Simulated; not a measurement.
A periodic model of amorphous Si$_{30}$N$_{40}$Cu:

```xyz
71
Lattice="9.0160 0.0590 0.1108 0.0590 9.1311 0.1897 0.1108 0.1897 9.3445" Properties=species:S:1:pos:R:3 pbc="T T T"
Si     8.5380     0.3016     5.9800
Si     5.7553     5.3887     1.1342
Si     1.6493     0.1643     1.8311
Si     4.3436     8.8780     0.7357
Si     0.7794     9.0396     8.5657
Si     0.9031     5.3529     9.3737
Si     2.4429     2.8577     2.8833
Si     6.4827     4.9068     5.0440
Si     3.7787     9.1597     7.1028
Si     5.9076     0.2434     4.9938
Si     8.3260     2.2362     0.7131
Si     0.3691     4.6953     2.4180
Si     2.6471     6.4485     7.3517
Si     6.1927     7.3694     3.0087
Si     3.4487     4.4716     0.3355
Si     8.8471     2.9030     4.5923
Si     4.2152     6.8840     5.0127
Si     1.0156     7.1933     4.2801
Si     5.5707     5.1368     7.4041
Si     4.3703     0.8679     2.6767
Si     8.1919     0.3576     3.2382
Si     7.5469     7.0356     9.3068
Si     6.5479     2.7815     2.9679
Si     2.8041     6.6847     2.0549
Si     5.5194     2.6760     0.2876
Si     4.2159     2.8757     5.3211
Si     8.7904     6.3325     6.7011
Si     6.6786     0.6398     8.0996
Si     1.6196     4.6184     4.9888
Si     1.6361     2.2545     6.8993
N      7.0774     2.1737     8.9001
N      8.9699     6.4107     8.4752
N      3.2946     1.7147     6.3491
N      7.2510     5.5699     6.4201
N      5.9632     3.7046     1.6541
N      8.6807     1.2458     4.6001
N      3.0723     3.7326     4.3189
N      2.7281     8.2264     1.1448
N      7.9696     8.6604     8.9015
N      1.2874     5.8741     1.5504
N      0.4477     5.5334     3.9736
N      6.8537     0.5709     6.3821
N      6.9422     8.5569     4.0169
N      4.5091     8.5660     5.5726
N      2.3997     5.2461     8.5615
N      7.6242     1.6381     2.2081
N      9.0448     7.8287     5.7812
N      8.8380     3.9613     0.9015
N      6.2240     6.0466     8.8272
N      2.6742     1.1142     2.9263
N      4.9651     8.3835     2.3509
N      4.0822     5.7630     1.3506
N      5.5765     6.1664     4.1329
N      2.7902     6.9389     3.8711
N      0.7373     0.9350     0.4376
N      4.1887     6.1777     6.6424
N      2.3942     8.1957     7.7368
N      5.2730     1.7804     3.9911
N      5.4026     3.9092     5.9866
N      0.7784     3.3300     5.8346
N      0.5574     8.3892     2.9519
N      4.6549     1.3801     1.0319
N      1.5071     5.8899     6.1635
N      4.7958     3.9911     8.6351
N      0.4894     0.9706     7.0668
N      0.8021     3.1832     3.1218
N      6.9934     6.5362     1.7096
N      2.7867     3.3227     1.3209
N      7.3880     3.7696     4.0859
N      5.0285     9.1664     8.4369
Cu     2.1123     2.5775     9.1137
```

These are PBE, scalar-relativistic without spin-orbit coupling (plane waves to 420 eV, PAW) values and carry that method's errors. In the spin-polarised cell the level spacing at the Fermi energy can part levels of unlike spin.

It comes from a melt-quench run on a machine-learned potential (CHGNet), relaxed afterwards by DFT. N atoms were pushed apart under 1.9 Å during the dynamics, to hinder bonds among them. The hot cell started wider than the set density and was brought back towards it in steps. It is the lowest in DFT energy of 2 quenches. It is a model cell: composition and starting density were chosen by hand, and all elements were melted together. No dispersion term was used. Its density started from a set value of 3.04 and ended at 3.17 g/cm³. The simulated quench (nominally 450 K/ps over its main leg) is rapid and tends to freeze in more defects than a deposited or slowly cooled glass has. A cell of this size samples the disorder only roughly. Volume and shape were free in the relaxation. On a 2×2×2 Γ-centred mesh force components of up to 0.15 eV/Å stay, since the relaxation ran on the zone centre alone.

Bonds are counted up to Si-Si 2.60 Å, Si-N 2.14 Å, Si-Cu 2.67 Å, N-N 1.70 Å, N-Cu 2.44 Å, Cu-Cu 2.90 Å. Two cations that share two anions don't count as bonded, nor two that share one unless they lie closer than Si-Si 2.38 Å, Si-Cu 2.60 Å, Cu-Cu 2.82 Å.

Question: Give the coordination numbers, mean bond lengths and angles.

Answer: 
```json
{
  "Mean coordination of Si by anions": "4.00 (1 with 3, 28 with 4, 1 with 5); 2 close contacts or bonds to cations besides",
  "Mean coordination of N": "3.05 (38 with 3, 2 with 4)",
  "Mean coordination of Cu by anions": "2.00 (1 with 2); 2 close contacts or bonds to cations besides",
  "Mean Si-N bond": "1.773 Å (spread 0.067 Å, 120 counted)",
  "Mean Si-Cu close contact": "2.444 Å (spread 0.156 Å, 2 counted)",
  "Mean N-Cu bond": "2.006 Å (spread 0.032 Å, 2 counted)",
  "Bond angle at Si": "mean 108.8°, spread 13.8°",
  "Bond angle at N": "mean 116.6°, spread 13.7°",
  "Bond angle at Cu": "mean 110.5°, spread 38.1°"
}
```

Question: Which atoms depart from the most common coordination of their element?

Answer: Si15 has 5 (N68 1.65 Å, N45 1.71 Å, N64 1.75 Å, N52 1.76 Å, Cu71 2.60 Å); Si19 has 5 (N49 1.81 Å, N64 1.85 Å, N59 1.88 Å, N56 1.89 Å, N34 1.99 Å); N55 has 4 (Si3 1.84 Å, Si5 1.86 Å, Si11 1.90 Å, Cu71 2.04 Å); N58 has 4 (Si20 1.84 Å, Si23 1.92 Å, Si10 1.94 Å, Si26 2.02 Å).

Question: List the pairs of like atoms that count as bonded by the rules above.

Answer: There are none by these rules.
